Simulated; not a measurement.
Functionals compared on the (110) surface of rock-salt ZrN in its 1x1 cell (cut with top plane N + Zr, bottom plane N + Zr), outermost plane spacing 1.62 Å in the ideal cut, in the program (plane waves, PAW). The structure was relaxed with PBE; the other rows are single points on it, each with its references at the same level. Cutoff 420 eV (500 eV for r2SCAN).

Set-up: 14 atoms, N7Zr7, 9.7 Å thick at the start (thin: gaps and levels are the slab's own); mesh 12x8x1; 0.1 eV smearing; dipole correction on; all atoms relaxed; start symmetry kept, larger cells not searched; no spin, no spin-orbit, no U. These notes are the PBE run's.

```json
[
 {"functional": "PBE", "surface energy (J/m²)": "2.58", "work function of the top face (eV)": "2.94", "rough cost of the single point": "–"},
 {"functional": "LDA", "surface energy (J/m²)": "3.05", "work function of the top face (eV)": "3.27", "rough cost of the single point": "around 90 core-seconds (rough)"},
 {"functional": "PBEsol", "surface energy (J/m²)": "2.87", "work function of the top face (eV)": "2.98", "rough cost of the single point": "around 80 core-seconds (rough)"},
 {"functional": "RPBE", "surface energy (J/m²)": "2.35", "work function of the top face (eV)": "2.75", "rough cost of the single point": "about 80 core-seconds (a rough figure)"},
 {"functional": "r2SCAN", "surface energy (J/m²)": "…", "work function of the top face (eV)": "…", "rough cost of the single point": "around 2.4 core-minutes (rough)"}
]
```

Task: Some entries are withheld; supply them.

Result: 
- r2SCAN, surface energy (J/m²): 2.81
- r2SCAN, work function of the top face (eV): 2.85

The program is a code for electronic structure.
